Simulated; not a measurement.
Zinc-blende ZnO (metastable phase), treated with PBE0-D3(BJ) (plane waves, PAW).

Numerical settings: plane-wave cutoff 460 eV, 8×8×8 k mesh, Fermi–Dirac smearing 0.01 eV, scalar-relativistic PAW data made under PBE.

Results at a series of volumes:

| V (Å³/atom) | E − E_lowest (meV/atom) |
|---|---|
| 11.065 | 15.90 |
| 11.356 | 3.94 |
| 11.647 | 0.00 |
| 11.821 | 1.07 |
| 12.230 | 12.38 |

Q: Fit the third-order Birch–Murnaghan equation and give B0 and B′.

A: V0 = 11.658 Å³/atom, B0 = 154 GPa, B′ = 4.3 (fit to the energies at full precision).

Note: the relaxation could not lower the start's symmetry, so the cell can be a saddle point above a distorted one.

The computed numbers hold no vibrational or temperature effects.
